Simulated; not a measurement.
**What biaxial strain −0.42 %, plane normal [111], relaxed out of plane does to Ba**

Consider Ba in the bcc (W type) structure (space group Im-3m, No. 229; a = 5.0241 Å; relaxed with 0.1 eV smearing). Axes: x, y, z lie along the cube axes.

One thing is altered: compressive biaxial strain of 0.42 % in the plane normal to [111], as in epitaxy on a mismatched substrate; the out-of-plane cell vector and the atoms relax.

All numbers come from PBE, PAW, 420 eV (no spin-orbit coupling). Γ-centred 19×19×19 mesh, Fermi–Dirac width 0.1 eV.

Volume per atom: 62.92 Å³ (base 63.41 Å³)
Space group: R-3m (No. 166) (base Im-3m (No. 229))
Shortest interatomic distance: 8.192 bohr (base 8.222 bohr)
Energy relative to the base (free energy F): +0.2 meV/atom
Pressure (mean of the normal stresses, compression positive): 0.1 GPa (base 0.0 GPa)
Band gap: zero (base zero)
Out-of-plane strain: +0.07 %
Mean in-plane stress (compression positive): +0.1 GPa

Cost of the whole job for the changed cell (relaxation, final SCF and bands): about 80 core-seconds (a rough figure).

Stability against distortions was not tested.
